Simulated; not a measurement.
Defect migration in 4H silicon carbide: interstitial Be, charge state +2. All values below come from PBE, PAW (plane waves to 420 eV).

Cell of 72 host sites held at the relaxed PBE lattice; the Γ point alone; Fermi-Dirac width 0.01 eV, spin-restricted; finite-size errors left in. Energies are static. The charge state is imposed; whether it is stable for some Fermi level was not computed. Sites that were not tried may lie lower.

Barriers: single points on a 2×2×2 k-point mesh shifted by half a step along c at the bands' geometries (they differ from the bands' own by up to 0.14 eV, and are uncertain by about as much).

The step: Be moves alone to another site; the atom moves 2.88 Å along (0.67, 0.33, -0.22) of the unit cell; the moving atom starts with neighbours 3 C at 1.83, C at 1.84; 3 Si at 2.29, 3 Si at 2.30 Å and ends with 3 C at 1.75; 3 Si at 2.18 Å.

Question: What is the computed migration barrier of this step (PBE, PAW)?

Answer: 2.48 eV forward and 1.68 eV backward. At the saddle the moving atom has neighbours 3 C at 1.97, 3 C at 2.32; 3 Si at 2.01, Si at 2.24 Å. The saddle point's order was not checked, and it lies on a symmetry element of the cell, where a band can be held.
